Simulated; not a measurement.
Surface dipole of S on the unreconstructed (0001) surface of hcp Ru against coverage, at the site 'hollow Ru-Ru-Ru over Ru at depth 2.1 Å', the lowest in the largest cell among the sites where it stayed whole and in place in three cells or more (slabs this thin don't tell apart sites within some 0.05 eV). Each cell holds one S; the change of the work function counts from the clean slab in the same cell, the adsorption energy from ⅛ S8(g) (no zero-point or thermal terms).

These are PBE (plane waves to 420 eV, PAW) values and carry that method's errors.

Slabs of 4 planes (6.3 Å), the lower half held, dipole-corrected, Fermi-Dirac smearing 0.1 eV, no spin-orbit coupling.

```tsv
area an adsorbate A (Å²)	k-mesh	Δφ (eV)	E_ads (eV)	height (Å)	moment of the cell (μB)
57.7	4x4	0.08	-2.71	1.67	no spin
25.7	6x6	0.11	-2.67	1.65	no spin
12.8	6x12	-0.08	-2.04	1.69	no spin
6.4	12x12	-0.59	-0.79	1.72	no spin
```

### Question
Work out the dipole that each adsorbate adds along the outward normal, from the Helmholtz relation, and say how it changes with coverage.

### Answer
A sheet of dipoles p at n = 1/A per area shifts the vacuum level, Δφ = −e n p/ε₀, so p = −ε₀ A Δφ/e with ε₀ = 0.005526 e/(V·Å) and 1 e·Å = 4.803 D. A = 57.7 Å²: p = -0.026 e·Å = -0.12 D. A = 25.7 Å²: p = -0.016 e·Å = -0.08 D. A = 12.8 Å²: p = 0.006 e·Å = 0.03 D. A = 6.4 Å²: p = 0.021 e·Å = 0.10 D. The dipole points into the surface at the lowest coverage (positive end inward, raising the work function) and changes sign, first at A = 12.8 Å².

Topping's model of dipoles that weaken each other is not fitted: it wants three cells n × n with a clear dipole that keeps its sign and shrinks with coverage.

Binding. From the thinnest to the densest layer E_ads moves by 1.91 eV: binding is weaker in the densest layer. The slabs are thin and the meshes differ from cell to cell, which leaves some hundredths of an eV open.
